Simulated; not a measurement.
Cells marked so need not be the phases stable at ambient conditions, and some may be hypothetical.

No gap correction and no spin-orbit coupling; mid-gap values are interpolated between computed energies.

A. SiC (P6_3mc, wurtzite, 4 atoms a cell, 10.3 Å³ an atom), along the normal of (100)
B. GaSe (P6_3/mmc, 8 atoms a cell, 24.5 Å³ an atom), along the normal of (001)
C. GaN (Fm-3m, rock salt, not sure to be the ambient phase, 2 atoms a cell, 9.7 Å³ an atom, -8 GPa at this level), along the normal of (001)

Q: Rank these by mid-gap decay constant of the slowest evanescent state (highest first), as r2SCAN run with an electronic-structure code gives it.

A: A (0.26 1/Å), C (0.14 1/Å), B (0.10 1/Å)
